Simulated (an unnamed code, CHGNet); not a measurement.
For PbI2 (P6₃mc, No. 186), the machine-learned potential CHGNet 0.3.0 (trained on PBE and PBE+U data) gives:

- lattice parameter a = 4.647 Å
- c axis length = 15.843 Å

Task: What does PBE (plane waves, PAW; the unnamed code) give for the same quantities?

Result: 
- lattice constant a: 4.674 Å (grows by 0.6 %)
- lattice parameter c: 15.640 Å (drops by 1.3 %)

Changes are worked out from the printed values.

Unless a cell is named, each level is at its own relaxed cell (CHGNet 0.3.0 49.39, PBE 49.33 Å³/atom).

Levels without +SOC leave out spin–orbit coupling, which shifts energies and cells of such heavy elements.

Caveats: the cell comes from a level without a dispersion term, which matters for the spacing of layers, chains or molecules (PBE). The unnamed code's density-functional and Hartree–Fock values are scalar-relativistic unless marked +SOC, with PAW data made under PBE.
